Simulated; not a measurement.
The parent structure is MgSe in the rock salt structure (space group Fm-3m, No. 225; a = 5.508 Å).

Structures relaxed with PBE, PAW, 420 eV (without spin-orbit coupling), earlier PAW set.

Base:

Simulated powder pattern, Cu Kα1, λ = 1.54056 Å (kinematic, ideal powder, no thermal factors, no anomalous dispersion; the 10 strongest lines at most, above 2 %, up to 2θ = 90°):

```tsv
2θ (°)	I/Imax (%)	hkl
28.03	51	(111)
32.48	100	(200)
46.60	72	(220)
55.26	23	(311)
57.95	25	(222)
68.02	11	(400)
75.11	9.5	(331)
77.42	31	(420)
86.48	23	(422)
```

After one change:

Simulated powder pattern, Cu Kα1, λ = 1.54056 Å (kinematic, ideal powder, no thermal factors, no anomalous dispersion; the 10 strongest lines at most, above 2 %, up to 2θ = 90°):

```json
[
 {"2θ (°)": "28.47", "I/Imax (%)": "52"},
 {"2θ (°)": "32.99", "I/Imax (%)": "100"},
 {"2θ (°)": "47.34", "I/Imax (%)": "71"},
 {"2θ (°)": "56.17", "I/Imax (%)": "23"},
 {"2θ (°)": "58.91", "I/Imax (%)": "24"},
 {"2θ (°)": "69.19", "I/Imax (%)": "11"},
 {"2θ (°)": "76.45", "I/Imax (%)": "9.5"},
 {"2θ (°)": "78.81", "I/Imax (%)": "31"},
 {"2θ (°)": "88.12", "I/Imax (%)": "23"}
]
```

### Question
Which of these changes matches the shifts?
A. pressure 3 GPa
B. pressure 0.7 GPa
C. pressure 5 GPa
D. pressure 7.5 GPa

### Answer
A, pressure 3 GPa. Its volume per atom is 19.97 Å³ against 20.89 Å³, and its space group is Fm-3m (No. 225).

Load acts through the strain it causes; cell and atoms are relaxed under it. Whether these cells are dynamically stable was not tested. No other phases were tried under pressure.
